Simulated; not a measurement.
Structure of molten tantalum oxide (Ta16O39) (periodic cell): The frame is taken from the liquid, at a set temperature of 2600 K (mean kinetic temperature of the stretch 2645 K), run with the CHGNet potential and a short-range wall. O atoms were pushed apart under 1.9 Å during the dynamics, to hinder bonds among them. The volume is set by the preparation, not predicted. It is a model cell: composition and starting density were chosen by hand, and all elements were melted together. Formal charges leave 2 electrons over. Levels lie close to the Fermi energy in this frame, and no moments were tried. The stretch lasted under a few ps.

```
CELL_PARAMETERS angstrom
      9.17257     0.00000     0.00000
      0.00000     9.17257     0.00000
      0.00000     0.00000     9.17257
ATOMIC_POSITIONS crystal
  Ta 0.00535 0.14964 0.84186
  Ta 0.86473 0.32571 0.30381
  Ta 0.70787 0.13486 0.64095
  Ta 0.67723 0.54532 0.58034
  Ta 0.15811 0.80225 0.93623
  Ta 0.07933 0.46285 0.08798
  Ta 0.23235 0.07419 0.48772
  Ta 0.73467 0.77846 0.99954
  Ta 0.69866 0.95240 0.33087
  Ta 0.34193 0.22858 0.90166
  Ta 0.20881 0.39235 0.57604
  Ta 0.02876 0.76716 0.57757
  Ta 0.49355 0.86674 0.69579
  Ta 0.34040 0.71375 0.29283
  Ta 0.44425 0.31141 0.25666
  Ta 0.70669 0.41830 0.96459
  O  0.32425 0.03132 0.92931
  O  0.33849 0.09527 0.30419
  O  0.16647 0.17247 0.73281
  O  0.04432 0.00296 0.98541
  O  0.38483 0.06953 0.63000
  O  0.59669 0.62735 0.04434
  O  0.74711 0.53850 0.78596
  O  0.34262 0.40943 0.72411
  O  0.35062 0.27810 0.09964
  O  0.11431 0.56814 0.63797
  O  0.05602 0.28928 0.24333
  O  0.89391 0.43506 0.09628
  O  0.10461 0.28915 0.96736
  O  0.44404 0.52782 0.30114
  O  0.31011 0.77774 0.09151
  O  0.51870 0.68537 0.57773
  O  0.02351 0.00034 0.46842
  O  0.57031 0.10534 0.28024
  O  0.73143 0.94845 0.09879
  O  0.29905 0.81908 0.73278
  O  0.85037 0.28801 0.85473
  O  0.17197 0.59251 0.93985
  O  0.64459 0.36543 0.16447
  O  0.81299 0.73455 0.51635
  O  0.62018 0.01729 0.79308
  O  0.60224 0.97983 0.50082
  O  0.98573 0.78334 0.76390
  O  0.59268 0.78206 0.29045
  O  0.64384 0.78440 0.80857
  O  0.64849 0.33589 0.60932
  O  0.95474 0.71102 0.06523
  O  0.23974 0.83376 0.41970
  O  0.36503 0.29405 0.44797
  O  0.52774 0.32755 0.90249
  O  0.87288 0.03438 0.71610
  O  0.00177 0.31622 0.54408
  O  0.17778 0.57188 0.26556
  O  0.79204 0.15358 0.44538
  O  0.77541 0.47771 0.40954
```

Level of theory: PBE, scalar-relativistic without spin-orbit coupling (plane waves to 420 eV, PAW). Sampling: the zone centre alone; Fermi-Dirac width 0.1 eV; no spin polarisation. One k-point is coarse where levels lie close to the Fermi energy, as here: forces can move by some tenths of an eV/Å on a denser mesh.

Task: What static pressure (without the ions' kinetic part) does the frame have on this sampling and cutoff?

Result: -51.5 kbar

Task: List the forces that the calculation returns.

Result: 
| atom | Fx | Fy | Fz |
|---|---|---|---|
| Ta1 | -3.41 | -3.10 | 1.55 |
| Ta2 | -0.50 | -1.75 | 2.60 |
| Ta3 | -0.20 | -0.24 | -0.33 |
| Ta4 | 1.38 | 1.12 | 1.41 |
| Ta5 | 0.28 | 0.37 | 0.85 |
| Ta6 | 6.62 | 2.96 | 1.29 |
| Ta7 | 0.56 | -0.55 | -3.38 |
| Ta8 | 1.17 | -2.98 | -0.54 |
| Ta9 | -1.45 | 1.26 | -3.87 |
| Ta10 | -1.51 | -1.62 | -3.47 |
| Ta11 | -1.63 | 0.36 | 0.15 |
| Ta12 | -1.81 | -0.33 | -1.87 |
| Ta13 | -0.05 | 1.81 | -1.68 |
| Ta14 | 1.66 | -1.74 | -3.92 |
| Ta15 | 5.82 | -1.46 | 5.46 |
| Ta16 | -1.67 | 0.55 | -1.56 |
| O17 | 0.89 | 1.69 | 0.05 |
| O18 | -3.67 | -0.61 | 2.08 |
| O19 | 2.55 | 1.18 | -2.74 |
| O20 | 0.14 | -1.54 | -1.54 |
| O21 | -0.02 | -1.53 | -0.46 |
| O22 | 3.16 | -0.11 | -0.71 |
| O23 | -0.55 | -0.19 | -0.60 |
| O24 | -1.34 | -1.79 | 1.03 |
| O25 | -3.74 | 0.65 | -3.40 |
| O26 | -0.20 | 2.29 | -2.72 |
| O27 | 0.09 | 0.75 | 0.16 |
| O28 | -6.82 | -0.36 | 0.22 |
| O29 | 2.52 | 1.63 | 0.23 |
| O30 | -0.10 | -1.16 | 0.21 |
| O31 | -1.08 | 0.54 | 0.95 |
| O32 | 0.22 | -0.74 | -0.30 |
| O33 | 2.65 | -2.22 | 1.49 |
| O34 | 2.25 | 0.76 | -1.45 |
| O35 | 0.21 | 0.17 | 0.54 |
| O36 | -1.84 | -0.88 | 2.37 |
| O37 | -2.28 | 0.36 | 0.95 |
| O38 | -0.52 | -0.17 | 0.33 |
| O39 | 0.44 | -1.35 | 0.92 |
| O40 | 3.04 | -0.24 | 1.03 |
| O41 | -1.90 | 3.14 | -1.40 |
| O42 | -1.01 | -0.93 | 6.47 |
| O43 | 1.06 | 0.71 | 1.82 |
| O44 | -1.33 | 1.00 | 0.56 |
| O45 | 0.53 | -1.27 | 1.70 |
| O46 | -0.68 | 0.39 | 0.55 |
| O47 | -1.03 | 0.86 | -1.70 |
| O48 | -0.28 | 0.00 | 1.86 |
| O49 | -3.02 | 1.96 | 2.79 |
| O50 | 2.00 | -0.32 | 0.18 |
| O51 | 1.23 | 1.43 | -0.03 |
| O52 | 2.60 | 0.30 | -0.57 |
| O53 | -0.39 | 0.08 | -0.85 |
| O54 | 0.97 | 0.76 | -2.16 |
| O55 | -0.02 | 0.13 | -0.50 |
(forces in eV/Å)
